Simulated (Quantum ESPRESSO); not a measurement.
## Short convergence ladders for a (001) slab of Li2ZrN2 (cut from a parent of space group no. 164; 5 atoms in the cell)

```
Li2ZrN2
1.0
    3.28815     0.00000     0.00000
   -1.64407     2.84762     0.00000
    0.00000     0.00000    18.18102
Li Zr N
2 1 2
Cartesian
  1.64407   0.94920  11.18102
  0.00000   1.89841   7.00000
  0.00000   0.00000   9.09051
  1.64407   0.94920   7.87460
  0.00000   1.89841  10.30642
```

Base method: PBEsol, PseudoDojo standard norm-conserving (PBESOL) pseudopotentials (plane waves; Quantum ESPRESSO).

Base settings: ecutwfc = 85 Ry; occupations = smearing; smearing = fermi-dirac; degauss = 0.00147 Ry; mixing_mode = local-TF; potentials = {Li: Li.upf, Zr: Zr.upf, N: N.upf}; K_POINTS = automatic 4 4 1 0 0 0; conv_thr = 1e-10 Ry; mixing_beta = 0.3.

The count of work is k-points × plane waves × bands × iterations; it is no time. 

**The vacuum**

The mesh stays at the base's, so the ladder's end is converged at best in this setting alone.

Only quantities that move along the ladder and can be compared are tabulated.

```csv
vacuum between outermost atoms (Å),free energy less the last step's (meV/atom),largest difference of a force vector from the last step's (eV/Å),gap on the mesh (eV),count of work / last
3.0,2.49,0.083,0.614,0.099
5.0,7.00,0.068,0.492,0.16
7.0,1.60,0.020,0.699,0.21
14.0,0.00,0.000,1.021,0.39
30.0,0.00,0.000,1.032,1.0
```

Smallest vacuum between outermost atoms (Å) that holds the free energy within 1 meV/atom of the last step, with all finer ones: 14.0, at 0.39 of the last step's count of work; the step before is off by 1.6 meV/atom.

Smallest vacuum between outermost atoms (Å) that holds the gap on the mesh within 0.05 eV of the last step, with all finer ones: 14.0, at 0.39 of the last step's count of work; the step before is off by 0.33 eV.

Smallest vacuum between outermost atoms (Å) that holds the forces within 0.01 eV/Å of the last step, with all finer ones: 14.0, at 0.39 of the last step's count of work; the step before is off by 0.020 eV/Å.

**The k-point mesh**

Only quantities that move along the ladder and can be compared are tabulated.

| K_POINTS | free energy less the last step's (meV/atom) | largest difference of a force vector from the last step's (eV/Å) | count of work / last |
|---|---|---|---|
| automatic 2 2 1 0 0 0 | 180.76 | 0.312 | 0.035 |
| automatic 4 4 1 0 0 0 | 11.27 | 0.030 | 0.080 |
| automatic 5 5 1 0 0 0 | 3.77 | 0.012 | 0.096 |
| automatic 7 7 1 0 0 0 | 0.52 | 0.002 | 0.17 |
| automatic 22 22 1 0 0 0 | 0.00 | 0.000 | 1.0 |

Coarsest K_POINTS that holds the free energy within 2 meV/atom of the last step, with all finer ones: automatic 7 7 1 0 0 0, at 0.17 of the last step's count of work; the step before is off by 3.8 meV/atom.

Coarsest K_POINTS that holds the forces within 0.02 eV/Å of the last step, with all finer ones: automatic 5 5 1 0 0 0, at 0.096 of the last step's count of work; the step before is off by 0.030 eV/Å.

**The plane-wave cutoff**

The mesh stays at the base's, so the ladder's end is converged at best in this setting alone.

Only quantities that move along the ladder and can be compared are tabulated.

```tsv
ecutwfc	free energy less the last step's (meV/atom)	largest difference of a force vector from the last step's (eV/Å)	gap on the mesh (eV)	count of work / last
42 Ry	708.45	0.080	0.846	0.10
59 Ry	39.90	0.003	1.019	0.19
85 Ry	0.43	0.000	1.021	0.34
102 Ry	0.29	0.000	1.021	0.48
170 Ry	0.00	0.000	1.021	1.0
```

Coarsest ecutwfc that holds the free energy within 5 meV/atom of the last step, with all finer ones: 85 Ry, at 0.34 of the last step's count of work; the step before is off by 40 meV/atom.

Coarsest ecutwfc that holds the gap on the mesh within 0.05 eV of the last step, with all finer ones: 59 Ry, at 0.19 of the last step's count of work; the step before is off by 0.17 eV.

Coarsest ecutwfc that holds the forces within 0.01 eV/Å of the last step, with all finer ones: 59 Ry, at 0.19 of the last step's count of work; the step before is off by 0.080 eV/Å.

On the base run: the starting cell comes from a database of computed structures (which also holds hypothetical and non-ambient phases and stackings), without a prior relaxation at this level. The slab is cut from that crystal, and its faces are unrelaxed. Its lattice was rescaled by up to half a per cent. Spin polarisation is off, though cut faces can carry moments; a gap of a slab can lie between surface states.
